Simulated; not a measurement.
Step 2 of the relaxation of Hf on the Mo site in bcc Mo, charge 0: positions (Å) and forces (eV/Å). All values below come from PBE, PAW (plane waves to 420 eV). 4×4×4 shifted k-points, no spin polarisation. The relaxation began from host sites. No random moves were made, so the site's symmetry is held.

```
54
Lattice="9.4825 0.0000 0.0000 0.0000 9.4825 0.0000 0.0000 0.0000 9.4825" Properties=species:S:1:pos:R:3:forces:R:3 pbc="T T T"
Hf     0.0000     0.0000     0.0000    0.0000    0.0000    0.0000
Mo     1.6688     1.6688     1.6688   -0.8756   -0.8756   -0.8756
Mo     0.0000     0.0000     3.1618    0.0000    0.0000    0.2067
Mo     1.5870     1.5870     4.7412   -0.1422   -0.1422    0.0000
Mo     0.0000     0.0000     6.3206    0.0000    0.0000   -0.2067
Mo     1.6688     1.6688     7.8136   -0.8756   -0.8756    0.8756
Mo     0.0000     3.1618     0.0000    0.0000    0.2067    0.0000
Mo     1.5870     4.7412     1.5870   -0.1422    0.0000   -0.1422
Mo     0.0000     3.1884     3.1884    0.0000   -0.2605   -0.2605
Mo     1.5862     4.7412     4.7412   -0.1321    0.0000    0.0000
Mo     0.0000     3.1884     6.2940    0.0000   -0.2605    0.2605
Mo     1.5870     4.7412     7.8954   -0.1422    0.0000    0.1422
Mo     0.0000     6.3206     0.0000    0.0000   -0.2067    0.0000
Mo     1.6688     7.8136     1.6688   -0.8756    0.8756   -0.8756
Mo     0.0000     6.2940     3.1884    0.0000    0.2605   -0.2605
Mo     1.5870     7.8954     4.7412   -0.1422    0.1422    0.0000
Mo     0.0000     6.2940     6.2940    0.0000    0.2605    0.2605
Mo     1.6688     7.8136     7.8136   -0.8756    0.8756    0.8756
Mo     3.1618     0.0000     0.0000    0.2067    0.0000    0.0000
Mo     4.7412     1.5870     1.5870    0.0000   -0.1422   -0.1422
Mo     3.1884     0.0000     3.1884   -0.2605    0.0000   -0.2605
Mo     4.7412     1.5862     4.7412    0.0000   -0.1321    0.0000
Mo     3.1884     0.0000     6.2940   -0.2605    0.0000    0.2605
Mo     4.7412     1.5870     7.8954    0.0000   -0.1422    0.1422
Mo     3.1884     3.1884     0.0000   -0.2605   -0.2605    0.0000
Mo     4.7412     4.7412     1.5862    0.0000    0.0000   -0.1321
Mo     3.1746     3.1746     3.1746   -0.0956   -0.0956   -0.0956
Mo     4.7412     4.7412     4.7412    0.0000    0.0000    0.0000
Mo     3.1746     3.1746     6.3078   -0.0956   -0.0956    0.0956
Mo     4.7412     4.7412     7.8963    0.0000    0.0000    0.1321
Mo     3.1884     6.2940     0.0000   -0.2605    0.2605    0.0000
Mo     4.7412     7.8954     1.5870    0.0000    0.1422   -0.1422
Mo     3.1746     6.3078     3.1746   -0.0956    0.0956   -0.0956
Mo     4.7412     7.8963     4.7412    0.0000    0.1321    0.0000
Mo     3.1746     6.3078     6.3078   -0.0956    0.0956    0.0956
Mo     4.7412     7.8954     7.8954    0.0000    0.1422    0.1422
Mo     6.3206     0.0000     0.0000   -0.2067    0.0000    0.0000
Mo     7.8136     1.6688     1.6688    0.8756   -0.8756   -0.8756
Mo     6.2940     0.0000     3.1884    0.2605    0.0000   -0.2605
Mo     7.8954     1.5870     4.7412    0.1422   -0.1422    0.0000
Mo     6.2940     0.0000     6.2940    0.2605    0.0000    0.2605
Mo     7.8136     1.6688     7.8136    0.8756   -0.8756    0.8756
Mo     6.2940     3.1884     0.0000    0.2605   -0.2605    0.0000
Mo     7.8954     4.7412     1.5870    0.1422    0.0000   -0.1422
Mo     6.3078     3.1746     3.1746    0.0956   -0.0956   -0.0956
Mo     7.8963     4.7412     4.7412    0.1321    0.0000    0.0000
Mo     6.3078     3.1746     6.3078    0.0956   -0.0956    0.0956
Mo     7.8954     4.7412     7.8954    0.1422    0.0000    0.1422
Mo     6.2940     6.2940     0.0000    0.2605    0.2605    0.0000
Mo     7.8136     7.8136     1.6688    0.8756    0.8756   -0.8756
Mo     6.3078     6.3078     3.1746    0.0956    0.0956   -0.0956
Mo     7.8954     7.8954     4.7412    0.1422    0.1422    0.0000
Mo     6.3078     6.3078     6.3078    0.0956    0.0956    0.0956
Mo     7.8136     7.8136     7.8136    0.8756    0.8756    0.8756
```

The cell's energy here lies 0.76 eV above the relaxed end, reached after 5 steps.
